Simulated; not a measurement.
A structure of (Al,Sc,B)N alloy cell Al2ScBN4 (wurtzite start) off equilibrium:

```
CELL_PARAMETERS angstrom
     -3.12769    -0.01596    -4.86882
      3.10310     0.01688    -4.85375
      3.08695    -5.37452     0.00806
ATOMIC_POSITIONS crystal
  Al 0.90851 0.58933 0.33111
  Sc 0.42521 0.08198 0.33697
  B  0.91253 0.60226 0.83587
  Al 0.41428 0.07219 0.83839
  Sc 0.85224 0.17995 0.15899
  B  0.31155 0.66306 0.15887
  Al 0.83928 0.17138 0.67423
  Al 0.34099 0.65680 0.67377
  N  0.67200 0.42118 0.32621
  N  0.24968 0.83043 0.32993
  N  0.74198 0.44029 0.80950
  N  0.23386 0.86805 0.86544
  N  0.11488 0.51565 0.12582
  N  0.65206 0.97047 0.15374
  N  0.13082 0.47561 0.67916
  N  0.68013 0.94136 0.70200
```

Computed with PBE (plane waves to 420 eV, PAW). Spin–orbit coupling is left out. Its k-point mesh 5×5×4, Fermi–Dirac width 0.01 eV.

Task: What forces act on the atoms (eV/Å, in the order given), and what is the pressure?

Result: 
| atom | Fx | Fy | Fz |
|---|---|---|---|
| Al1 | 0.480 | 0.097 | -0.301 |
| Sc2 | -0.564 | 0.267 | -0.716 |
| B3 | 0.113 | 0.056 | 0.758 |
| Al4 | 0.020 | -0.489 | -0.205 |
| Sc5 | 0.242 | 0.278 | 0.496 |
| B6 | 0.162 | -0.399 | -0.140 |
| Al7 | 0.144 | -0.023 | -0.237 |
| Al8 | -0.105 | -0.022 | 0.044 |
| N9 | -0.108 | 0.109 | 0.138 |
| N10 | -0.086 | 0.456 | -0.063 |
| N11 | 0.013 | -0.208 | -0.335 |
| N12 | -0.015 | 0.021 | 0.170 |
| N13 | -0.173 | 0.386 | 0.043 |
| N14 | 0.206 | -0.100 | 0.176 |
| N15 | 0.025 | -0.107 | 0.102 |
| N16 | -0.353 | -0.324 | 0.070 |

Pressure: 0.39 GPa.
